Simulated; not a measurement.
Starting geometry of a relaxation of a model of amorphous Hf₁₈O₃₆Ta, as a machine-learned potential (CHGNet) left it. It is a model cell: composition and starting density were chosen by hand, and all elements were melted together. Formal charges leave 5 electrons over.

```
CELL_PARAMETERS angstrom
      8.92958     0.00000     0.00000
      0.00000     8.92958     0.00000
      0.00000     0.00000     8.92958
ATOMIC_POSITIONS crystal
  Hf 0.80606 0.30059 0.88783
  Hf 0.26802 0.72555 0.03892
  Hf 0.12816 0.75885 0.60556
  Hf 0.98179 0.55225 0.24612
  Hf 0.42084 0.58604 0.72741
  Hf 0.95159 0.88834 0.88793
  Hf 0.53653 0.26135 0.62071
  Hf 0.05037 0.19947 0.14330
  Hf 0.36751 0.50411 0.35843
  Hf 0.61671 0.74813 0.09792
  Hf 0.77268 0.58787 0.61541
  Hf 0.54289 0.98354 0.84062
  Hf 0.44466 0.35171 0.00400
  Hf 0.62865 0.16906 0.26624
  Hf 0.87588 0.90060 0.33838
  Hf 0.93653 0.27127 0.50944
  Hf 0.52477 0.83150 0.45282
  Hf 0.26123 0.09628 0.46919
  O  0.54483 0.57329 0.51671
  O  0.43125 0.88497 0.01606
  O  0.24304 0.26932 0.03637
  O  0.72725 0.87578 0.93920
  O  0.69019 0.13959 0.74675
  O  0.64500 0.92464 0.25360
  O  0.37129 0.30432 0.46386
  O  0.50286 0.06409 0.44040
  O  0.80488 0.68692 0.19758
  O  0.13266 0.21651 0.61398
  O  0.03474 0.74297 0.39108
  O  0.45466 0.70619 0.26709
  O  0.39379 0.09068 0.69627
  O  0.51568 0.37898 0.22231
  O  0.25784 0.57726 0.55221
  O  0.70077 0.27144 0.45805
  O  0.95560 0.12527 0.92888
  O  0.21214 0.56027 0.19199
  O  0.87080 0.50039 0.43954
  O  0.92398 0.04571 0.49488
  O  0.92500 0.71868 0.72884
  O  0.74471 0.79010 0.49481
  O  0.91712 0.39625 0.07016
  O  0.89965 0.39272 0.70571
  O  0.11700 0.94776 0.74548
  O  0.63099 0.44809 0.75851
  O  0.29884 0.87103 0.50250
  O  0.36548 0.36281 0.77901
  O  0.06918 0.33968 0.32884
  O  0.84720 0.11568 0.22197
  O  0.46886 0.58752 0.97649
  O  0.61497 0.19350 0.02093
  O  0.23311 0.68097 0.81943
  O  0.16431 0.05511 0.27381
  O  0.52452 0.79844 0.70169
  O  0.05511 0.79551 0.05803
  Ta 0.20417 0.16098 0.82798
```

Method: PBE, scalar-relativistic without spin-orbit coupling (plane waves to 420 eV, PAW). Sampling: the zone centre alone; Fermi-Dirac width 0.02 eV; collinear spin, started from a total moment of 1 μB (at the end a net moment of 1.0 μB). The cell may change its volume, not its shape.

Cut-offs for bonds: Hf-Hf 3.34 Å, Hf-O 2.66 Å, Hf-Ta 3.23 Å, O-O 1.58 Å, O-Ta 2.60 Å, Ta-Ta 3.12 Å. Two cations that share two anions don't count as bonded, nor two that share one unless they lie closer than Hf-Hf 3.25 Å, Hf-Ta 3.15 Å, Ta-Ta 3.04 Å.

### Question
What does the relaxation do?

### Answer
The energy falls by 46 meV/atom in 43 steps, and the largest force component goes from 1.32 to 0.011 eV/Å. The run converged. The volume changes by +1.3 %, to 721.4 Å³ (the energy change holds a step of up to some meV/atom where a fresh plane-wave basis is taken at the new cell). Stress components of up to 2.3 GPa stay. Mean coordination at one set of cut-offs (metal atoms count anions alone where O, N, F or Cl are present): Hf 6.06 to 6.06, O 3.19 to 3.17, Ta 6.00 to 5.00. A later run seeded with moments kept them.

### Question
Which 6 atoms move most, and how (Å, apart from the cell's own change and a common shift)?

### Answer

| atom | dx | dy | dz |
|---|---|---|---|
| O44 | 0.30 | 1.44 | 0.79 |
| O46 | 0.88 | 0.05 | 0.12 |
| O52 | 0.60 | 0.52 | -0.29 |
| O19 | 0.23 | -0.59 | 0.40 |
| O21 | -0.47 | 0.21 | -0.51 |
| O38 | 0.60 | 0.05 | -0.39 |
